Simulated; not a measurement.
## Hypothetical diamond Cr, thickness series

Consider Cr in the diamond structure (space group Fd-3m, No. 227; non-magnetic; a hypothetical phase, not in the database extracts checked).

```
Cr
1.0
    0.00000     2.54742     2.54742
    2.54742     0.00000     2.54742
    2.54742     2.54742     0.00000
Cr
2
Cartesian
  1.27371   1.27371   1.27371
  0.00000   0.00000   0.00000
```

Cartesian axes are those of the cell as printed.

Free-standing slabs (2 atom(s) a layer) normal to [110] with 15 Å of vacuum; in-plane cell held at bulk, atoms relaxed from their bulk positions.

The values are results of PBE, scalar-relativistic without spin-orbit coupling, not measurements.

Notes on the quantities. layer's space group: with vacuum.

| change | thickness between the outermost nuclei | shortest interatomic distance | layer's space group |
|---|---|---|---|
| base | – | 2.206 Å | – |
| 1 layer | – | 2.189 Å | Pmma (No. 51) |
| 2 layers | 1.63 Å | 2.113 Å | Pmna (No. 53) |
| 3 layers | 2.39 Å | 2.279 Å | Pmma (No. 51) |
| 4 layers | 5.85 Å | 1.652 Å | Pmna (No. 53) |
| 5 layers | 7.11 Å | 1.733 Å | Pmma (No. 51) |
| 6 layers | 7.63 Å | 1.706 Å | Pmna (No. 53) |
| 7 layers | 10.69 Å | 1.655 Å | Pmma (No. 51) |

Stability against distortions was not tested. Seeded moments were not kept for the base. All final runs are without spin polarisation, and no moments were tried on the slabs. Thin Cr slabs are likely to be magnetic at this level, which can change their bond lengths and thicknesses, so the values describe the non-magnetic state only and may not belong to the lowest one.
